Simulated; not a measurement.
InP under load (space group R3m), PBE with spin-orbit coupling, rigid bands. Condition of this run: biaxial stress in (111) of 3 GPa (compression positive) (the target of the relaxation). Band gap 0.68 eV, N_c = 4.58e17 cm⁻³ and N_v = 1.07e19 cm⁻³ at 300 K, direction-averaged conductivity masses of 0.0739 mₑ (electrons) and 0.450 mₑ (holes). Take k_BT = 0.02585 eV.

Task: What thermal injection velocity √(2k_BT/πm) limits a ballistic channel?

Result: 1.98e7 cm/s for electrons and 8.02e6 cm/s for holes, a ratio of √(m_h/m_e) = 2.47, for dilute carriers and the averaged masses. Under this load holes are much heavier along [111] than in the (111) plane, so their actual velocity depends on the channel's direction.

Task: A film of it is 8 nm thick. Estimate the confinement energies in an infinite well.

Result: ħ²π²/(2m t²) = 0.376 eV·nm²/(m/mₑ × t²) gives 79.5 meV for electrons and 13.1 meV for holes, so the gap would widen to about 0.77 eV. Finite barriers and nonparabolic bands lower this, and with several valleys or bands the heaviest mass along the normal sets the lowest level, not this average.

Task: What built-in voltage has an abrupt junction with N_A = 1e17 and N_D = 1e17 cm⁻³, all dopants ionised?

Result: V_bi = E_g/e − (k_BT/e) ln(N_c N_v/(N_A N_D)) = 0.68 − 0.02585 × 6.19 = 0.52 V, for the computed gap.

Rigid bands with the computed gap; masses take one relaxation time for all states. Geometry: cell and atoms relaxed with PBEsol.
